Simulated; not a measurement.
Base system: SrHfO3 (space group I4/mcm, No. 140; a cell from a computed database, its experimental status unchecked).

```xyz
10
Lattice="-2.8571 2.8571 4.1356 2.8571 -2.8571 4.1356 2.8571 2.8571 -4.1356" Properties=species:S:1:pos:R:3 pbc="T T T"
Sr     2.8571     0.0000     2.0678
Sr     0.0000     2.8571     2.0678
Hf     0.0000     0.0000     4.1356
Hf     0.0000     0.0000     0.0000
O      1.1004     3.9575     0.0000
O      1.7567    -1.1004     4.1356
O      1.7567     1.1004     0.0000
O      1.1004     1.7567     4.1356
O      0.0000     0.0000     6.2035
O      0.0000     0.0000     2.0678
```

Calculations: PBEsol (PAW, no spin-orbit coupling).

Before the change:

| Item | Value |
|---|---|
| Gap character | direct at Γ |
| Volume per atom | 13.50 Å³ |

Now apply this change: cell and atoms relaxed at a pressure of 0.3 GPa.

How does this affect the gap character?

The gap character is still direct at Γ.

Predict the new volume per atom.

The volume per atom drops by 0.02 Å³ (13.50 Å³ → 13.48 Å³).

With Hf present, leaving out spin-orbit coupling can change the band edges. Load acts through the strain it causes; cell and atoms are relaxed under it. No phonon test of stability was made.
